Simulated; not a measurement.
Starting geometry of a relaxation of a model of amorphous Ga24O37Ca, as a machine-learned potential (CHGNet) left it. It is a model cell: composition and starting density were chosen by hand, and all elements were melted together.

```xyz
62
Lattice="9.1864 0.0000 0.0000 0.0000 9.1864 0.0000 0.0000 0.0000 9.1864" Properties=species:S:1:pos:R:3 pbc="T T T"
Ga     6.4188     3.4557     0.4635
Ga     8.7675     7.8681     5.7953
Ga     7.6453     9.0829     8.9787
Ga     0.1061     4.6465     5.9229
Ga     0.3602     8.2703     1.7267
Ga     6.4676     3.1837     4.0013
Ga     8.3544     1.8595     2.1513
Ga     2.3865     3.8961     7.8795
Ga     1.7886     1.5562     0.3408
Ga     6.9231     1.9874     6.8475
Ga     5.7240     4.7633     6.7174
Ga     5.1957     6.8115     0.0971
Ga     3.5312     8.3302     1.8665
Ga     6.0140     8.0424     6.5476
Ga     8.2567     5.3512     2.1670
Ga     4.9456     5.2898     2.6723
Ga     6.6525     8.0973     2.9335
Ga     1.0073     1.6878     6.1510
Ga     3.9549     2.1662     2.5592
Ga     3.2646     4.0457     5.0101
Ga     8.5519     5.8599     8.4008
Ga     1.9789     6.5437     3.7889
Ga     1.7194     3.9062     2.0728
Ga     4.6710     0.6223     4.7873
O      3.3646     4.0309     3.0093
O      6.7396     6.1657     2.9462
O      0.2880     6.3612     4.9923
O      8.2077     0.0234     2.7348
O      1.0094     9.0556     5.8951
O      3.4761     1.9291     4.3589
O      7.6685     5.1168     6.7687
O      6.4059     8.0564     0.8665
O      8.2069     7.6241     7.6277
O      2.4967     3.5467     0.4659
O      8.5781     2.5629     6.3999
O      3.7579     6.6728     2.7600
O      8.0199     4.4631     0.4931
O      3.8448     4.0896     6.8131
O      5.3924     6.4957     7.4184
O      5.2616     5.0792     0.7951
O      1.4416     3.4286     5.2892
O      8.0782     3.4717     3.1820
O      1.8055     8.2025     2.8261
O      0.8949     5.3348     2.7358
O      5.6308     2.9472     2.2692
O      4.3071     8.6077     6.0580
O      2.8985     5.9283     5.2267
O      6.4991     0.3646     7.5756
O      5.0384     9.0909     3.0711
O      7.3955     1.7303     0.5796
O      3.5502     7.6522     0.0826
O      0.9820     2.1795     2.0247
O      5.9870     3.2316     7.8532
O      8.8836     6.7491     0.9463
O      0.4411     0.1535     0.1988
O      1.9975     1.9947     7.7062
O      5.4038     4.5165     4.7467
O      1.0662     5.2428     7.6015
O      7.0626     8.0789     5.0074
O      6.2026     1.7324     5.1071
O      3.3562     0.9912     1.2764
Ca     2.6781     7.3845     7.0016
```

The numbers are results of PBE, scalar-relativistic without spin-orbit coupling (plane waves to 420 eV, PAW), not measurements. Sampling: the zone centre alone; Fermi-Dirac width 0.02 eV; no spin polarisation. The cell may change its shape at fixed volume.

Neighbours within Ga-Ga 2.68 Å, Ga-O 2.38 Å, Ga-Ca 3.28 Å, O-O 1.58 Å, O-Ca 2.90 Å, Ca-Ca 3.87 Å count as bonded. Two cations that share two anions don't count as bonded, nor two that share one unless they lie closer than Ga-Ga 2.61 Å, Ga-Ca 3.19 Å, Ca-Ca 3.77 Å.

### Question
What does the relaxation do?

### Answer
The energy falls by 18 meV/atom in 13 steps, and the largest force component goes from 0.29 to 0.023 eV/Å. The run converged. Stress components of up to 1.6 GPa stay. Mean coordination at one set of cut-offs (metal atoms count anions alone where O, N, F or Cl are present): Ga 4.54 to 4.50, O 3.11 to 3.05, Ca 6.00 to 5.00.

### Question
Which 12 atoms move most, and how (Å, apart from the cell's own change and a common shift)?

### Answer

```json
[
 {"atom": "O48", "dx": "0.40", "dy": "-0.11", "dz": "-0.19"},
 {"atom": "Ga16", "dx": "-0.13", "dy": "-0.07", "dz": "-0.38"},
 {"atom": "Ga20", "dx": "0.12", "dy": "0.36", "dz": "0.14"},
 {"atom": "O36", "dx": "-0.16", "dy": "-0.17", "dz": "-0.33"},
 {"atom": "O38", "dx": "-0.05", "dy": "0.34", "dz": "0.19"},
 {"atom": "O47", "dx": "0.15", "dy": "0.30", "dz": "-0.08"},
 {"atom": "O40", "dx": "0.04", "dy": "-0.05", "dz": "-0.32"},
 {"atom": "O33", "dx": "0.29", "dy": "-0.07", "dz": "0.13"},
 {"atom": "O57", "dx": "-0.01", "dy": "-0.10", "dz": "0.26"},
 {"atom": "O56", "dx": "-0.20", "dy": "0.16", "dz": "0.03"},
 {"atom": "O53", "dx": "-0.07", "dy": "-0.24", "dz": "-0.06"},
 {"atom": "O41", "dx": "0.18", "dy": "0.12", "dz": "0.09"}
]
```
